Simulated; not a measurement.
The boundary is one mirror-built cell; no search for the lowest one was made.

System: mirror twin boundary on (112) in Hf (P6_3/mmc), in-plane lattice of the filed cell; relaxed on a coarser mesh with the in-plane cell held.

Data:

```yaml
crystal:
  lattice:
    - [5.52936, 0.00000, 0.00000]
    - [0.00000, 5.97024, 0.00000]
    - [0.00000, 0.00000, 41.22610]
  atoms:
    - { symbol: Hf, position: [0.42808, 0.23946, 0.02447] }
    - { symbol: Hf, position: [0.57192, 0.73946, 0.02447] }
    - { symbol: Hf, position: [0.91907, 0.09521, 0.06129] }
    - { symbol: Hf, position: [0.08093, 0.59521, 0.06129] }
    - { symbol: Hf, position: [0.41781, 0.96111, 0.09295] }
    - { symbol: Hf, position: [0.58219, 0.46111, 0.09295] }
    - { symbol: Hf, position: [0.92001, 0.82015, 0.12618] }
    - { symbol: Hf, position: [0.07999, 0.32015, 0.12618] }
    - { symbol: Hf, position: [0.41760, 0.67791, 0.15902] }
    - { symbol: Hf, position: [0.58240, 0.17791, 0.15902] }
    - { symbol: Hf, position: [0.91760, 0.53495, 0.19200] }
    - { symbol: Hf, position: [0.08240, 0.03495, 0.19200] }
    - { symbol: Hf, position: [0.41760, 0.39199, 0.22499] }
    - { symbol: Hf, position: [0.58240, 0.89199, 0.22499] }
    - { symbol: Hf, position: [0.91760, 0.24903, 0.25797] }
    - { symbol: Hf, position: [0.08240, 0.74903, 0.25797] }
    - { symbol: Hf, position: [0.41760, 0.10607, 0.29096] }
    - { symbol: Hf, position: [0.58240, 0.60607, 0.29096] }
    - { symbol: Hf, position: [0.91760, 0.96311, 0.32395] }
    - { symbol: Hf, position: [0.08240, 0.46311, 0.32395] }
    - { symbol: Hf, position: [0.41760, 0.82015, 0.35693] }
    - { symbol: Hf, position: [0.58240, 0.32015, 0.35693] }
    - { symbol: Hf, position: [0.91833, 0.67915, 0.38995] }
    - { symbol: Hf, position: [0.08167, 0.17915, 0.38995] }
    - { symbol: Hf, position: [0.42001, 0.53544, 0.42277] }
    - { symbol: Hf, position: [0.57999, 0.03544, 0.42277] }
    - { symbol: Hf, position: [0.91781, 0.39448, 0.45599] }
    - { symbol: Hf, position: [0.08219, 0.89448, 0.45599] }
    - { symbol: Hf, position: [0.41907, 0.26038, 0.48765] }
    - { symbol: Hf, position: [0.58093, 0.76038, 0.48765] }
    - { symbol: Hf, position: [0.92808, 0.11613, 0.52447] }
    - { symbol: Hf, position: [0.07192, 0.61613, 0.52447] }
    - { symbol: Hf, position: [0.58093, 0.76038, 0.56129] }
    - { symbol: Hf, position: [0.41907, 0.26038, 0.56129] }
    - { symbol: Hf, position: [0.08219, 0.89448, 0.59295] }
    - { symbol: Hf, position: [0.91781, 0.39448, 0.59295] }
    - { symbol: Hf, position: [0.57999, 0.03544, 0.62618] }
    - { symbol: Hf, position: [0.42001, 0.53544, 0.62618] }
    - { symbol: Hf, position: [0.08167, 0.17915, 0.65900] }
    - { symbol: Hf, position: [0.91833, 0.67915, 0.65900] }
    - { symbol: Hf, position: [0.58240, 0.32015, 0.69201] }
    - { symbol: Hf, position: [0.41760, 0.82015, 0.69201] }
    - { symbol: Hf, position: [0.08240, 0.46311, 0.72500] }
    - { symbol: Hf, position: [0.91760, 0.96311, 0.72500] }
    - { symbol: Hf, position: [0.58240, 0.60607, 0.75798] }
    - { symbol: Hf, position: [0.41760, 0.10607, 0.75798] }
    - { symbol: Hf, position: [0.08240, 0.74903, 0.79097] }
    - { symbol: Hf, position: [0.91760, 0.24903, 0.79097] }
    - { symbol: Hf, position: [0.58240, 0.89199, 0.82395] }
    - { symbol: Hf, position: [0.41760, 0.39199, 0.82395] }
    - { symbol: Hf, position: [0.08240, 0.03495, 0.85694] }
    - { symbol: Hf, position: [0.91760, 0.53495, 0.85694] }
    - { symbol: Hf, position: [0.58240, 0.17791, 0.88992] }
    - { symbol: Hf, position: [0.41760, 0.67791, 0.88992] }
    - { symbol: Hf, position: [0.07999, 0.32015, 0.92277] }
    - { symbol: Hf, position: [0.92001, 0.82015, 0.92277] }
    - { symbol: Hf, position: [0.58219, 0.46111, 0.95599] }
    - { symbol: Hf, position: [0.41781, 0.96111, 0.95599] }
    - { symbol: Hf, position: [0.08093, 0.59521, 0.98765] }
    - { symbol: Hf, position: [0.91907, 0.09521, 0.98765] }
```

Contact (Sharvin) terms of both leads are taken out of the resistance.

Values are means of three energies within 0.05 eV of the Fermi level, on a potential converged at a Fermi-Dirac width of 0.05 eV. Resistances leave out the leads' Sharvin resistance. Spin-orbit coupling is left out.

Task: Estimate the specific resistance of the junction and the share of channels that pass that PBE returns for this system.

Result: AR = 2.6 × 10⁻¹⁵ Ω m²; 42 % of the channels of the narrower lead pass.
